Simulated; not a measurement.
A run: InHO2 with a change (pressure 0.7 GPa); PBEsol/PAW, without spin-orbit coupling.

Input:

Input:
```yaml
crystal:
  lattice:
    - [3.2898894956, 0, 0]
    - [0, 4.5604357057, 0]
    - [0, 0, 5.2908870174]
  atoms:
    - { symbol: In, position: [0, 0.7322159214, 0.9995734554] }
    - { symbol: In, position: [0.5, 0.2677840786, 0.4995734554] }
    - { symbol: H, position: [0, 0.7904572543, 0.4833346184] }
    - { symbol: H, position: [0.5, 0.2095427457, 0.9833346184] }
    - { symbol: O, position: [0, 0.5264755952, 0.6343722309] }
    - { symbol: O, position: [0.5, 0.4735244048, 0.1343722309] }
    - { symbol: O, position: [0, 0.9795929448, 0.3647196954] }
    - { symbol: O, position: [0.5, 0.0204070552, 0.8647196954] }
basis: { ecutwfc: 420, ecutrho_ratio: 4, xc_grid: 2, fft_grid_basis: typed }
kpoints: { mp_grid: { grid: [10, 7, 6] } }
hamiltonian:
  xc: pbesol
  dispersion: none
  pseudopotentials: { kind: paw }
scf: { occupations: { method: fermi_dirac, width: 0.05 } }
relax: { f_tol: 0.01, max_steps: 60, cell: { stress_tol: 0.02, p_target: 0.7 } }
output: { forces: true, stress: true }
checkpoint: { write: state.ck, write_every: 1000 }
```

Output (explanatory and most iteration lines left out):

```
Relaxation: its limit of steps is 60 (relax.max_steps)
Pseudopotential: In, paw, valence charge 13
Pseudopotential: H, paw, valence charge 1
Pseudopotential: O, paw, valence charge 6
Crystal: 8 atoms, lattice volume = 79.381 Å³
Basis set: ecut = 420 eV, 1557 PW (Γ), exchange–correlation on 48×64×72 points (8 copies of the dense FFT grid, shifted against one another)
Bands: 34, of which v1, the nominal top of the filled ones, is band 26 counted from 1 (25 counted from 0)
Symmetry: 4 space group operations
Space group: Pmn21 (ITA 31), of the structure as read, at distance tolerance 4.3e-5 Å
k-points: 96 of 420 (time reversal used)
Functional: x = pbesol(κ = 0.804, μ = 0.12345679012345678), c = pbesol(β = 0.046)
SCF iter   1: F=—  HF=-13327.018622 eV  |F-HF|=—  |Δ(HF+E_count)|=         —  Δρ=1.48e-2  dr2=1.40e-1  ethr=1.77e-3  ⟨swp⟩=6.1  Hψ=13717  notcnv=0  defer=9
SCF iter   2: F=—  HF=-13326.979612 eV  |F-HF|=—  |Δ(HF+E_count)|=   3.90e-2  Δρ=2.89e-3  dr2=3.70e-3  ethr=2.69e-4  ⟨swp⟩=2.2  Hψ=5492  notcnv=0  defer=340
SCF 1 converged in 7 iterations: F = -13326.978971 eV  dr2 = 4.67e-8
relax step   1: F+E_penalty+E_count = -13326.97897121 eV  Δ(F+E_penalty+E_count) = +0.000e0 eV  max|allowed force component| = 6.397e-3 eV/Å  Δτ_max = 0.0000 Å  P = +0.291 GPa  Ω = 79.381 Å³  (7 SCF iters, dr2 threshold 1.00e-7 eV, accepted)
[... steps on the carried basis left out ...]
relax step   9: F+E_penalty+E_count = -13326.97810899 eV  Δ(F+E_penalty+E_count) = +8.141e-5 eV  max|allowed force component| = 2.897e-4 eV/Å  Δτ_max = 0.0000 Å  P = +0.698 GPa  Ω = 79.119 Å³  stress off target by 6.24e-3 GPa  SCF on the basis re-selected at this cell (its energy is not comparable with the rows above)  (5 SCF iters)
SCF converged after 5 iterations
Free energy (F): -13326.978109 eV
Internal energy: -13326.978109 eV  (E = F + TS)
E sigma→0 (E₀):  -13326.978109 eV
Fermi energy:    8.429341 eV
--- Forces (eV/Å), atoms counted from 1 ---
  atom   1  In     0.00000000     0.00021527     0.00028974
  atom   2  In     0.00000000    -0.00021527     0.00028974
  atom   3  H      0.00000000    -0.00001135    -0.00011137
  atom   4  H      0.00000000     0.00001135    -0.00011137
  atom   5  O      0.00000000    -0.00024106    -0.00016616
  atom   6  O      0.00000000     0.00024106    -0.00016616
  atom   7  O      0.00000000     0.00005790    -0.00001211
  atom   8  O      0.00000000    -0.00005790    -0.00001211
--- Stress (GPa, compression-positive) ---
        0.700122       0.000000       0.000000
        0.000000       0.699168       0.000000
        0.000000       0.000000       0.693757
  P = ⅓ Tr σ = 0.6977 GPa (6.977 kbar)
--- Relaxed structure (7 steps of the walk, 7 accepted, 2 SCFs on fresh bases) ---
  cell:  # Å, volume = 79.1188 Å³
    - [3.286779933481773, 0.0, 0.0]
    - [0.0, 4.554015408838216, 0.0]
    - [0.0, 0.0, 5.28584964888181]
  atoms:
    - { symbol: In, position: [7.317608794167076e-36, 0.7328086228059654, 0.9994869593216112] }
    - { symbol: In, position: [0.5, 0.2671913771940346, 0.4994869593216112] }
    - { symbol: H, position: [7.317608794167076e-36, 0.7891061682951639, 0.4836855072395254] }
    - { symbol: H, position: [0.5, 0.2108938317048362, 0.9836855072395252] }
    - { symbol: O, position: [-2.1952826382501227e-35, 0.5267942010760662, 0.634133483723038] }
    - { symbol: O, position: [0.5, 0.4732057989239338, 0.1341334837230382] }
    - { symbol: O, position: [7.317608794167076e-36, 0.9791364218965103, 0.36469404981582504] }
    - { symbol: O, position: [0.5, 0.02086357810348952, 0.8646940498158251] }
```

Load acts through the strain it causes; cell and atoms are relaxed under it. No phonon test of stability was made. The cell was made from InHO2 (space group Pmn2_1, No. 31) by this change: pressure 0.7 GPa.
